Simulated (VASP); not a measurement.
# Si: energy against volume

Si (diamond, Fd-3m, 20.441 Å³/atom and stress up to 0.01 GPa in the relaxed cell, cube axes along x, y and z) under an equal strain ε along all three axes. PBE in VASP (plane waves, PAW), 480 eV, 10×10×10 Γ-centred mesh, Gaussian smearing 0.05 eV; ions are relaxed, or left where forces stay under 0.02 eV/Å, within the symmetry of each cell.

Here V stands for volume and E for E less E0.

```
volume (Å³/atom)  E less E0 (meV/atom)  pressure (GPa)
----------------  --------------------  --------------
18.656                               ?               ?
19.239                           21.97            6.15
19.535                           12.18            4.46
19.834                            5.34            2.87
20.136                            1.33            1.39
20.441                            0.00            0.01
20.749                            1.22           -1.28
21.060                            4.88           -2.48
21.374                           10.84           -3.59
21.692                           19.00           -4.64
```

### Question
Using the third-order Birch-Murnaghan form, a cubic in V^(-2/3), estimate the missing E at V = 18.656 from the other rows, showing the fit.

### Answer
With u = V^(-2/3) - 0.134, the rows have u = 0.005277, 0.003866, 0.002477, 0.001109, -0.000238, -0.001565, -0.002872, -0.004160, -0.005432. Least squares gives E = 0.049 + 362.5·u + 713984·u² + 884615·u³. Residuals (row less fit): -0.004, 0.007, -0.001, 0.000, -0.003, -0.007, 0.004, 0.007, -0.005; standard error 0.007 (degrees of freedom: 5). Its minimum lies at u = -0.000254, so V0 = (0.133746)^(-3/2) = 20.44. There d²E/du² = 1427000, so B0 = (4/9) × 20.44^(-7/3) × 1427000 × 0.160218 = 88.9 GPa (the last factor turns the table's units into GPa). At the withheld row, u = 0.008163, so E = 0.049 + 362.5 × 0.008163 + 713984 × 0.008163² + 884615 × 0.008163³ = 51.065 meV/atom. The calculation gives 51.00 meV/atom, 0.065 meV/atom below the prediction (0.1 % of the range of E in the table). The row lies outside the fitted rows, so this is an extrapolation. From the scatter of the fitted rows alone, a prediction at this place has a standard error of 0.032 meV/atom, so the miss is 2.0 times that.

Other structures, which can take over under pressure, weren't tried. The same form fitted to the pressure column gives B0' = 4.3. Rows are the converged runs of the series near zero and its far end; series whose fitted rows scatter by over a few per cent of the range, as at a crossing or softening among them, aren't shown in this form.
